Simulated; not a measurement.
Bader charge (e) of the atoms of the slab's upper half, from the top down, for a constructed model of the (100) surface of rock-salt TiN, a layer of Ti, one atom over each Ti (bottom of the slab: a bare face, its two planes held).

The numbers are results of PBE (plane waves to 420 eV, PAW), not measurements.

Model: 13-atom slab, 13.9 Å thick at the start with caps and adatoms (thin: gaps and levels are the slab's own), 12x12x1 mesh, Fermi-Dirac 0.1 eV, dipole correction, 4 atoms held, the rest relaxed; held to the start's symmetry, so lower structures may exist; no spin, no spin-orbit, no U. In PBE it lies 2.25 eV a 1x1 cell over the lowest computed structure of the same composition (a layer of Ti, one atom over each N).

Question: The atoms and their depths (Å) are Ti13 0.00, N11 3.17, Ti12 3.18, N9 5.24, Ti10 5.28. Give the Bader charge (e) of each.

Answer: Ti13 0.02, N11 -1.67, Ti12 1.66, N9 -1.73, Ti10 1.73.
